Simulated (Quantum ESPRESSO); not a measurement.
A user runs Quantum ESPRESSO on the (001) slab of TaC (cut from a parent of space group no. 225; 8 atoms in the cell) and asks whether the run is sound. The aim is a self-consistent single point with DFT, PBE, plane waves, GBRV 1.5 ultrasoft (PBE) pseudopotentials.

Cell that was meant: a = 3.1039 Å, b = 4.3896 Å, c = 20.7016 Å, α = 90.00°, β = 90.00°, γ = 135.00°.

Part of the input:

```fortran
/
&system
  ibrav = 0
  nat = 7
  ntyp = 2
  ecutwfc = 40
  ecutrho = 320
```

Output (repeated stretches shortened):

```
     Message from routine setup:
     using ibrav=0 with symmetry is DISCOURAGED, use correct ibrav instead
     G-vector sticks info
   [... lines left out ...]
        k(    2) = (   0.0000000   0.1250000   0.0000000), wk =   0.1250000
        k(    3) = (   0.0000000   0.2500000   0.0000000), wk =   0.1250000
   [... 12 lines left out ...]

     Dense  grid:   130131 G-vectors     FFT dimensions: (  36,  48, 225)

     Smooth grid:    46073 G-vectors     FFT dimensions: (  24,  36, 160)

     Initial potential from superposition of free atoms

     starting charge      54.9965, renormalised to      55.0000

     negative rho (up, down):  2.834E-01 0.000E+00
     Self-consistent Calculation

     iteration #  1     ecut=    40.00 Ry     beta= 0.30

     negative rho (up, down):  2.832E-01 0.000E+00

     total energy              =    -471.47194309 Ry
     estimated scf accuracy    <       2.76213788 Ry

     iteration #  2     ecut=    40.00 Ry     beta= 0.30

     negative rho (up, down):  2.860E-01 0.000E+00

     total energy              =    -471.16150030 Ry
     estimated scf accuracy    <       1.26703827 Ry

     iteration #  3     ecut=    40.00 Ry     beta= 0.30

     negative rho (up, down):  2.940E-01 0.000E+00

     total energy              =    -471.35024324 Ry
     estimated scf accuracy    <       0.27463214 Ry

   [... 22 blocks of this kind left out ...]

     iteration # 26     ecut=    40.00 Ry     beta= 0.30

     negative rho (up, down):  2.993E-01 0.000E+00

     total energy              =    -471.33962576 Ry
     estimated scf accuracy    <          1.8E-10 Ry

     iteration # 27     ecut=    40.00 Ry     beta= 0.30

     negative rho (up, down):  2.993E-01 0.000E+00
     End of self-consistent calculation

     the Fermi energy is     4.4001 ev

!    total energy              =    -471.33962576 Ry
     estimated scf accuracy    <          3.9E-11 Ry
     smearing contrib. (-TS)   =      -0.00108171 Ry
     internal energy E=F+TS    =    -471.33854406 Ry

     convergence has been achieved in  27 iterations

     negative rho (up, down):  2.993E-01 0.000E+00

     Forces acting on atoms (cartesian axes, Ry/au):

     atom    1 type  1   force =     0.00000000    0.00000000   -0.05266477
     atom    2 type  1   force =     0.00000000    0.00000000   -0.06175985
     atom    3 type  1   force =     0.00000000    0.00000000    0.05042811
     atom    4 type  1   force =     0.00000000    0.00000000    0.04654032
   [... lines left out ...]
     Total force =     0.209476     Total SCF correction =     0.000016
   [... lines left out ...]

     negative rho (up, down):  2.993E-01 0.000E+00
          total   stress  (Ry/bohr**3)                   (kbar)     P=      -48.46
  -0.00024575   0.00000000   0.00000000          -36.15        0.00        0.00
   0.00000000  -0.00024575   0.00000000            0.00      -36.15        0.00
   0.00000000   0.00000000  -0.00049677            0.00        0.00      -73.08

   JOB DONE.
```

### Question
Is this run sound? If not, what is wrong?

### Answer
The run is not sound. The fault is an atom count that does not match the list of atoms. The program trusts the stated count: too many runs off the end of the list, too few drops the atoms at the end of the list, here the last Ta, with no more than a warning. To fix it, make the count match the list. The run converged in 27 iterations without an error; against the sound input the largest force goes from 2.009 to 3.629 eV/Å. The full log also holds: “Warning: card TA    1.551963000    1.551963000   11.467692723 ignored”.

The sound input it was made from differs as follows (other fixes are possible):
```diff
-  nat = 7
+  nat = 8
```

With that input, the run converged in 33 iterations: free energy E − TS -8349.1035 eV; Fermi level (on the code's own zero) 7.04 eV; pressure averaged over the cell with its vacuum 0.64 GPa; largest force (vector length) 2.009 eV/Å (DFT, PBE, plane waves, GBRV 1.5 ultrasoft (PBE) pseudopotentials).

On the sound input: the starting cell comes from a database of computed structures (which also holds hypothetical and non-ambient phases and stackings), without a prior relaxation at this level. The slab is cut from that crystal, and its faces are unrelaxed. Its lattice was rescaled in the plane by a random factor within 2.5 % of one. Spin polarisation is off. Forces in this geometry exceed 1 eV/Å.
